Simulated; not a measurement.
Start from SrTiO3 in the cubic perovskite structure (space group Pm-3m, No. 221; a = 3.9364 Å). Axes: x, y, z lie along the cube axes.

Level of theory: PBE, spin-orbit coupling left out.

Strains are applied to the cell and any free atomic positions relax.

One change was made to it. Results:

```csv
quantity,base,after
smallest direct gap,2.20 eV,2.11 eV
shortest interatomic distance,1.968 Å,1.968 Å
energy relative to the base (free energy F),0 meV/atom,+1.7 meV/atom
band gap,1.84 eV,1.79 eV
```

Question: Name the change that was made.
A) tensor shear ε_xy = +0.33 %
B) tensor shear ε_xy = +1.33 %
C) tensor shear ε_xy = +1.00 %

Answer: C, tensor shear ε_xy = +1.00 %. For comparison, the energy relative to the base in the other runs: tensor shear ε_xy = +1.33 % gives +3.0 meV/atom; tensor shear ε_xy = +0.33 % gives +0.2 meV/atom.

Whether these cells are dynamically stable was not tested. The final runs are not spin-polarised. Many cubic perovskites are stable only at high temperature; tilts and polar distortions were not tested.
